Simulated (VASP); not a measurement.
CsI: stress against strain

CsI (CsCl type, Pm-3m, 50.884 Å³/atom and stress up to 0.01 GPa in the relaxed cell, cube axes along x, y and z) under a strain ε along a cube axis (axis z), the other axes held. PBE in VASP (plane waves, PAW), 480 eV, 8×8×8 Γ-centred mesh, Gaussian smearing 0.05 eV; ions are relaxed, or left where forces stay under 0.02 eV/Å, within the symmetry of each cell. Against the start cell, which lies near the measured one, the relaxed cell differs by 6.6 % in volume; the values below rest on it. Stress is positive for a compressed cell.

Here s stands for strain and y for stress zz.

```
strain (%)  stress zz (GPa)
----------  ---------------
-3.00                     ?
-1.50                  0.34
-1.00                  0.23
-0.50                  0.12
0.00                   0.01
0.50                  -0.10
1.00                  -0.20
1.50                  -0.30
```

Task: Fit y against s with a straight line, and predict the withheld value at s = -3.00.

Result: Means: s 0, y 0.014. About the means, the sum of products is -1.5000 and the sum of squares of s is 7.0000; the slope is their ratio. Least squares gives y = 0.014 - 0.2143·s. Residuals (row less fit): 0.005, 0.002, -0.001, -0.004, -0.007, 0.000, 0.007; standard error 0.005 (degrees of freedom: 5). The slope gives the elastic constant C11 = 21.4 ± 0.2 GPa (± standard error of the fit, which holds the terms cut off). At the withheld row, y = 0.014 - 0.2143 × (-3.0) = 0.657 GPa. The calculation gives 0.69 GPa, 0.033 GPa above the prediction (3.3 % of the range of y in the table). The row lies outside the fitted rows, so this is an extrapolation. The scatter of the fitted rows lies at the last printed digit.

A polynomial of degree 2 through the 12 other runs of the series gives 0.69 there, so most of the miss is curvature that the fit leaves out. Spin-orbit coupling is left out, which can shift these values for the heavy elements here. Rows are the converged runs of the series near zero and its far end, less any whose ions stayed unrelaxed beside relaxed ones; series whose fitted rows scatter by over a few per cent of the range, as at a crossing or softening among them, aren't shown in this form. Most that stay on the fit to the last digits aren't either.
